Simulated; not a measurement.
The reference is GaAs in the zinc blende structure (space group F-43m, No. 216; a = 5.746 Å).

Structures relaxed with Kohn–Sham DFT with the PBE functional, run with PAW and 420 eV plane waves, scalar-relativistic without spin-orbit coupling.

Base:

Simulated powder pattern, Cu Kα, λ = 1.54184 Å (kinematic, ideal powder, no thermal factors, no anomalous dispersion; the 8 strongest lines at most, above 2 %, up to 2θ = 90°):

| 2θ (°) | I/Imax (%) | hkl |
|---|---|---|
| 26.88 | 100 | (111) |
| 44.61 | 75 | (220) |
| 52.85 | 45 | (311) |
| 64.92 | 12 | (400) |
| 71.59 | 18 | (331) |
| 82.19 | 24 | (422) |
| 88.41 | 14 | (511) |

The change: Ir replaces 33.3 % of the As, ordered in a cell of 6 atoms (starting symmetry I-4m2) and fully relaxed.

Starting cell:

```yaml
crystal:
  lattice:
    - [0.00000, -2.84771, -2.84771]
    - [0.00000, -2.84771, 2.84771]
    - [-8.54313, 2.84771, 0.00000]
  atoms:
    - { symbol: Ir, position: [0.25000, 0.75000, 0.50000] }
    - { symbol: As, position: [0.58333, 0.08333, 0.16667] }
    - { symbol: As, position: [0.91667, 0.41667, 0.83333] }
    - { symbol: Ga, position: [0.00000, 0.00000, 0.00000] }
    - { symbol: Ga, position: [0.33333, 0.33333, 0.66667] }
    - { symbol: Ga, position: [0.66667, 0.66667, 0.33333] }
```

**Question.** Predict the new powder pattern.

**Answer.** 
Simulated powder pattern, Cu Kα, λ = 1.54184 Å (kinematic, ideal powder, no thermal factors, no anomalous dispersion; the 8 strongest lines at most, above 2 %, up to 2θ = 90°):

```
2θ (°)  d (Å)  I/Imax (%)    hkl
------  -----  ----------  -----
10.30   8.591          17  (002)
27.03   3.299         100  (103)
44.84   2.021          48  (116)
44.92   2.018          24  (200)
53.07   1.726          15  (109)
53.21   1.721          31  (213)
72.00   1.312          12  (219)
82.80   1.166          16  (316)
```

The indices refer to each structure's own conventional cell; one index is shown for lines that coincide. The space group is now I-4m2 (No. 119).

These are small ordered cells, not random alloys; other orderings at the same x differ. No phonon test of stability was made. The final runs are not spin-polarised.
